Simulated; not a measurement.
Start from PbTiO$_{3}$ in the cubic perovskite structure (space group Pm-3m, No. 221; a = 3.919 Å). Axes: x, y, z lie along the cube axes.

Calculations: PBEsol (plane waves to 420 eV, PAW, without spin-orbit coupling).

For the base:

* **Band gap**: 1.57 eV

Perturbation: tensor shear ε_yz = +0.60 % (engineering shear γ = 0.0120); the atoms relax in the strained cell.

Task: What does the calculation give for the stress and band gap after the change?

Result: The stress (xx, yy, zz, yz, xz, xy; compression positive) amounts to (0.01, 0.02, 0.02, -1.22, 0.00, 0.00) GPa; the band gap is nearly the same (1.57 eV against 1.56 eV).

With Pb present, leaving out spin-orbit coupling can change the band edges. Stability against distortions was not tested. The final runs are not spin-polarised. Many cubic perovskites are stable only at high temperature; tilts and polar distortions were not tested. This is not the structure that PbTiO3 has at room temperature and ambient pressure.

The program is a quantum-chemistry and plane-wave code.
